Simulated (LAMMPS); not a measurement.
Twist boundaries about [110] in Cu (fcc) at 0 K, each the lowest of many starting structures.

Model: classical force field (static), pair style eam/alloy, file Cu_mishin1.eam.alloy; code LAMMPS.

```tsv
rotation (°)	energy	Σ	excess volume	plane
38.9	0.939 J/m²	9	0.20 Å	(110)
70.5	0.688 J/m²	3	0.08 Å	(110)
109	0.688 J/m²	3	0.08 Å	(110)
```
